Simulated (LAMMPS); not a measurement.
Quenches with several potentials: a melt of CdTe (zinc blende), cooled from 2020 K to 300 K at 1e+13 K/s, at zero pressure.

Models:
- CdTe.sw: classical MD, pair style sw, file CdTe.sw (LAMMPS); Wang, Stroud and Markworth, Phys Rev B, 40, 3129 (1989).
- CdTeZnSeHgS0.sw: classical MD, pair style sw, file CdTeZnSeHgS0.sw (LAMMPS); Zhou, Ward, Martin, van Swol, Cruz-Campa, and D. Zubia, Phys. Rev. B, 88, 085309 (2013).
- bond-order CdTeSe.bop.table: classical MD, pair style bop, file CdTeSe.bop.table (LAMMPS); Zhou, Foster, van Swol, Martin, and Wong, J. Phys. Chem., 118, 20661 (2014)
- bond-order CdZnTe_v2.bop.table: classical MD, pair style bop, file CdZnTe_v2.bop.table (LAMMPS); Ward, Zhou, Wong, and Doty, J. Mol. Model., 19, 5469 (2013)

| potential | state | density | coordination number of Cd by Te | most common Te-Cd-Te angle | energy above the crystal | rough cost (ms per atom and simulated ps) |
|---|---|---|---|---|---|---|
| bond-order CdTeSe.bop.table | glass | 6.11 g/cm³ (one sample) | 3.78 (counted to 3.50 Å) | at the 3° bin centred on 103.5°, after smoothing over three bins (mean of all 108°) | - | 10 to 30 |
| bond-order CdZnTe_v2.bop.table | glass | 6.24 g/cm³ (one sample) | 3.88 (counted to 3.50 Å) | at the 3° bin centred on 106.5°, after smoothing over three bins (mean of all 109°) | - | 10 to 30 |
| CdTe.sw | glass | 5.53 g/cm³ (one sample) | 3.45 (counted to 3.58 Å) | at the 3° bin centred on 109.5°, after smoothing over three bins (mean of all 109°) | 0.202 eV/atom | 0.3 to 1 |
| CdTeZnSeHgS0.sw | glass | 5.64 g/cm³ (one sample) | 3.71 (counted to 3.50 Å) | at the 3° bin centred on 109.5°, after smoothing over three bins (mean of all 109°) | 0.244 eV/atom | 0.3 to 1 |

The bond-order glasses are of only 64 atoms, the other two of 1728. Both bond-order files give the same energy and volume for the crystal, so the differences between their two glasses may be scatter between small samples. Their energies above the crystal are left out, since the relaxations of the glasses ended with large forces.

Costs are rough: whole-run CPU time with set-up and analysis, from shared machines, in bands a factor of about three wide.

Caution: the real compound melts congruently only under the pressure of its own vapour and loses its more volatile element when open.
